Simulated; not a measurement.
## Response to strain in TiAl

Base system: TiAl (space group P4/mmm, No. 123; a = 2.766 Å, c = 4.002 Å; relaxed with 0.1 eV smearing).

Strains are applied to the cell and any free atomic positions relax.

Calculations: LDA/PAW, scalar-relativistic without spin-orbit coupling.

Candidates:
(a) isotropic strain −1.00 %
(b) isotropic strain −2.00 %
(c) isotropic strain −3.00 %
(d) isotropic strain +0.50 %
(e) isotropic strain −1.50 %

Notes on the quantities. energy relative to the base: free energy F.

Q: Order them by energy relative to the base, highest first.

A: (c) isotropic strain −3.00 % (+54 meV/atom), (b) isotropic strain −2.00 % (+23 meV/atom), (e) isotropic strain −1.50 % (+13 meV/atom), (a) isotropic strain −1.00 % (+5.6 meV/atom), (d) isotropic strain +0.50 % (+1.3 meV/atom)

No phonon test of stability was made. All final runs are without spin polarisation.
